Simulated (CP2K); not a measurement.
A user runs CP2K on the (100) slab of SiC (cut from a parent of space group no. 216; 8 atoms in the cell) and asks whether the run is sound. The aim is a self-consistent single point with DFT PBE, GPW, DZVP-MOLOPT-SR-GTH basis, GTH-PBE potentials (GTH_POTENTIALS).

Cell that was meant: a = 3.0787 Å, b = 4.3540 Å, c = 19.6195 Å, α = 90.00°, β = 90.00°, γ = 135.00°.

Part of the input:

```
  &END DFT
  &SUBSYS
    &CELL
      A 5.81796800 0.00000000 0.00000000
      B -5.81796800 5.81796800 0.00000000
      C 0.00000000 0.00000000 37.07548200
      PERIODIC XYZ
    &END CELL
    &COORD
```

Output, abridged:

```
 GLOBAL| Method name                                                        CP2K
   [... lines left out ...]
                           32                32.000                        1.000

 Number of electrons:                                                         32
 Number of occupied orbitals:                                                 16
 Number of molecular orbitals:                                                22

 Number of orbital functions:                                                104
 Number of independent orbital functions:                                    104
 SCF WAVEFUNCTION OPTIMIZATION

  Step     Update method      Time    Convergence         Total energy    Change
     1 NoMix/Diag. 0.30E+00      -     0.51574859       -36.2682408198 -3.63E+01
     2 Broy./Diag. 0.30E+00      -     0.99073293       -37.8326910073 -1.56E+00
     3 Broy./Diag. 0.30E+00      -     0.98844641       -37.4087238979  4.24E-01
     4 Broy./Diag. 0.30E+00      -     0.24210176       -38.0719492854 -6.63E-01
     5 Broy./Diag. 0.30E+00      -     0.10562226       -37.7191263781  3.53E-01
     6 Broy./Diag. 0.30E+00      -     0.08148910       -37.4932846667  2.26E-01
   [... 33 lines left out ...]
    40 Broy./Diag. 0.30E+00      -     0.00000228       -36.7223343318  1.88E-06
    41 Broy./Diag. 0.30E+00      -     0.00000176       -36.7223305438  3.79E-06
    42 Broy./Diag. 0.30E+00      -     0.00000108       -36.7223299051  6.39E-07
    43 Broy./Diag. 0.30E+00      -     0.00000059       -36.7223279692  1.94E-06
  *** SCF run converged in    43 steps ***

  Overlap energy of the core charge distribution:               0.00000000000000
  Self energy of the core charge distribution:                -94.37200141962494
  Core Hamiltonian energy:                                     22.17837920566975
  Hartree energy:                                              45.29375872574884
  Exchange-correlation energy:                                 -9.82500598878184
  Smearing free energy correction:                              0.00254151110983
  Fermi energy:                                                -0.12210508545954

  Total energy:                                               -36.72232796919787

                     Mulliken Population Analysis

   [... lines left out ...]
 STRESS|                        x                   y                   z
 STRESS|      x       -1.90981596596E+04  -3.54265199608E+00  -3.50873216956E+02
 STRESS|      y       -3.54265199608E+00  -2.56146502770E+04   5.51703411889E+02
 STRESS|      z       -3.50873216956E+02   5.51703411889E+02  -2.24198556393E+04
 STRESS| 1/3 Trace                                            -2.23775551920E+04
```

Task: Can these results be used? Check the input.

Result: The run is not sound. The fault is this: cell typed in bohr and read as Angstrom. 1 bohr is 0.529 Å, so a mix-up scales every length by 1.89 or 0.529 and the volume by 6.75 or 0.148. To fix it, give the lengths in the unit that the key or card expects. The run converged in 43 iterations without an error; against the sound input the free energy rises by 5.56 eV/atom and the largest force goes from 2.760 to 1.367 eV/Å.

The sound input it was made from differs as follows (other fixes are possible):
```diff
-      A 5.81796800 0.00000000 0.00000000
-      B -5.81796800 5.81796800 0.00000000
-      C 0.00000000 0.00000000 37.07548200
+      A 3.07873600 0.00000000 0.00000000
+      B -3.07873600 3.07873600 0.00000000
+      C 0.00000000 0.00000000 19.61950000
```

With that input, the run converged in 29 iterations: free energy E − TS -1043.7171 eV; Fermi level (on the code's own zero) 0.34 eV; pressure averaged over the cell with its vacuum -0.94 GPa; largest force (vector length) 2.760 eV/Å (DFT PBE, GPW, DZVP-MOLOPT-SR-GTH basis, GTH-PBE potentials (GTH_POTENTIALS)).

On the sound input: the starting cell comes from a database of computed structures (which also holds hypothetical and non-ambient phases and stackings), without a prior relaxation at this level. The slab is cut from that crystal, and its faces are unrelaxed. Its atoms were displaced at random. Spin polarisation is off, though cut faces can carry moments; the slab shows no gap. The two faces of this cut differ, and no dipole correction was used. Values carry the incompleteness of an atom-centred basis. Forces in this geometry exceed 1 eV/Å. Without a gap this mesh is coarse (it stands for a supercell whose shortest in-plane vector is 13 Å).
